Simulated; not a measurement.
A structure of alpha quartz strained to diamond (strained as in a stack) off equilibrium:

```yaml
crystal:
  lattice:
    - [5.05093, 0.00000, 0.00000]
    - [-2.52547, 4.37424, 0.00000]
    - [0.00000, 0.00000, 5.49315]
  atoms:
    - { symbol: Si, position: [0.00000, 0.47661, 0.33333] }
    - { symbol: Si, position: [0.52339, 0.52339, 0.00000] }
    - { symbol: Si, position: [0.47661, 0.00000, 0.66667] }
    - { symbol: O, position: [0.25560, 0.41449, 0.20529] }
    - { symbol: O, position: [0.58551, 0.84110, 0.87196] }
    - { symbol: O, position: [0.74440, 0.15890, 0.46137] }
    - { symbol: O, position: [0.84110, 0.58551, 0.12804] }
    - { symbol: O, position: [0.41449, 0.25560, 0.79471] }
    - { symbol: O, position: [0.15890, 0.74440, 0.53863] }
```

Computed with PBE (plane waves to 420 eV, PAW). Scalar-relativistic, without spin–orbit coupling. Its k-point mesh 6×6×5, Fermi–Dirac width 0.01 eV.

Problem. What forces act on the atoms (eV/Å, in the order given), and what is the pressure?

Solution. 
| atom | Fx | Fy | Fz |
|---|---|---|---|
| Si1 | 0.045 | -0.078 | 0.000 |
| Si2 | 0.045 | 0.078 | 0.000 |
| Si3 | -0.090 | 0.000 | 0.000 |
| O4 | -0.121 | 0.066 | 0.032 |
| O5 | 0.004 | -0.138 | 0.032 |
| O6 | 0.004 | 0.138 | -0.032 |
| O7 | -0.121 | -0.066 | -0.032 |
| O8 | 0.117 | -0.072 | -0.032 |
| O9 | 0.117 | 0.072 | 0.032 |

Pressure: -1.53 GPa.
